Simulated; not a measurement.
The parent structure is SnS (space group Pnma, No. 62; a = 10.912 Å, b = 3.953 Å, c = 4.112 Å).

Method: Kohn–Sham DFT with the PBEsol-D3(BJ) functional, run with PAW and 420 eV plane waves, no spin-orbit coupling.

Carriers are added at fixed cell with a uniform background; the Fermi–Dirac width is that of 300 K.

One change was made to it. Results:

| quantity | base | after |
|---|---|---|
| gap between the host's bands | 0.30 eV | zero |
| largest internal atomic displacement | – | 0.109 Å |

Q: What was done to the base?
(A) electrons 1.0×10^22 cm⁻³
(B) holes 1.0×10^22 cm⁻³
(C) holes 7.0×10^21 cm⁻³
(D) electrons 5.0×10^21 cm⁻³

A: A, electrons 1.0×10^22 cm⁻³. For comparison, the largest internal atomic displacement in the other runs: holes 1.0×10^22 cm⁻³ gives 0.955 Å; electrons 5.0×10^21 cm⁻³ gives 0.064 Å; holes 7.0×10^21 cm⁻³ gives 0.955 Å.

Charged cell with a jellium background: band edges are those of the host's band count, energies are not comparable with the neutral cell, and many-body gap narrowing is missing. No phonon test of stability was made. The final runs are not spin-polarised.
